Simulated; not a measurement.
Base system: BaTiO3 (space group Amm2, No. 38; a = 3.950 Å, b = 5.657 Å, c = 5.678 Å).

Computed with plane-wave PAW DFT at the PBEsol level (unnamed code 420 eV), scalar-relativistic without spin-orbit coupling.

Carriers are added at fixed cell with a uniform background, and the atoms are then relaxed; the Fermi–Dirac width is that of 300 K.

One change was made to it. Results:

The gap between the host's bands goes up by 0.05 eV (2.15 eV → 2.20 eV); the Fermi level relative to the doped band's edge (positive inside the band; to 0.05 eV) comes out as +0.10 eV; the gap character changes from indirect, E₀ → Γ to indirect, A₀ → Γ.

Q: What was done to the base?
A. holes 2.0×10^21 cm⁻³
B. electrons 2.0×10^22 cm⁻³
C. electrons 5.0×10^21 cm⁻³
D. holes 2.0×10^22 cm⁻³
E. electrons 2.0×10^21 cm⁻³

A: A, holes 2.0×10^21 cm⁻³. For comparison, the gap between the host's bands in the other runs: electrons 2.0×10^22 cm⁻³ gives 3.13 eV; holes 2.0×10^22 cm⁻³ gives 2.26 eV; electrons 5.0×10^21 cm⁻³ gives 2.14 eV; electrons 2.0×10^21 cm⁻³ gives 1.96 eV. The atoms' relaxation is part of these changes: the first three of these runs lose the polar distortion (Amm2 → Cmmm), while the last keeps a smaller one.

Carriers are added with a uniform compensating background; total energy and stress of such cells depend on the potential's zero and are not compared; many-body gap narrowing is missing at this level. Whether these cells are dynamically stable was not tested. The final runs are not spin-polarised. This is not the structure that BaTiO3 has at room temperature and ambient pressure. k-point labels follow each cell's own Brillouin zone.
